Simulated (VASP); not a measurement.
InP: stress against strain

InP (zinc blende, F-43m, 24.741 Å³/atom and stress up to 0.01 GPa in the relaxed cell, cube axes along x, y and z) under a strain ε along a cube axis (axis z), the other axes held. LDA in VASP (plane waves, PAW), 480 eV, 10×10×10 Γ-centred mesh, Gaussian smearing 0.05 eV; ions are relaxed, or left where forces stay under 0.02 eV/Å, within the symmetry of each cell. Stress is positive for a compressed cell.

Here s stands for strain and y for stress zz.

| strain (%) | stress zz (GPa) |
|---|---|
| -1.50 | 1.53 |
| -1.00 | 1.01 |
| -0.50 | 0.50 |
| 0.00 | 0.00 |
| 0.50 | -0.50 |
| 1.00 | -1.00 |
| 1.50 | -1.49 |
| 3.00 | ? |

Fit y of the 7 rows that show it with a straight line. Means: s 0, y 0.007. About the means, the sum of products is -7.0400 and the sum of squares of s is 7.0000; the slope is their ratio. Least squares gives y = 0.007 - 1.0057·s. Residuals (row less fit): 0.014, -0.003, -0.010, -0.007, -0.004, -0.001, 0.012; standard error 0.010 (degrees of freedom: 5). The slope gives the elastic constant C11 = 100.6 ± 0.4 GPa (± standard error of the fit, which holds the terms cut off).

Task: What does the fit predict for y at s = 3.00, and how far is the calculated value from it?

Result: y = 0.007 - 1.0057 × 3.0 = -3.010 GPa. The calculation gives -2.92 GPa, 0.090 GPa above the prediction (2.0 % of the range of y in the table). The row lies outside the fitted rows, so this is an extrapolation. From the scatter of the fitted rows alone, a prediction at this place has a standard error of 0.016 GPa, so the miss is 5.6 times that.

A polynomial of degree 2 through the 12 other runs of the series gives -2.92 there, so most of the miss is curvature that the fit leaves out. Rows are the converged runs of the series near zero and its far end, less any whose ions stayed unrelaxed beside relaxed ones; series whose fitted rows scatter by over a few per cent of the range, as at a crossing or softening among them, aren't shown in this form. Most that stay on the fit to the last digits aren't either.
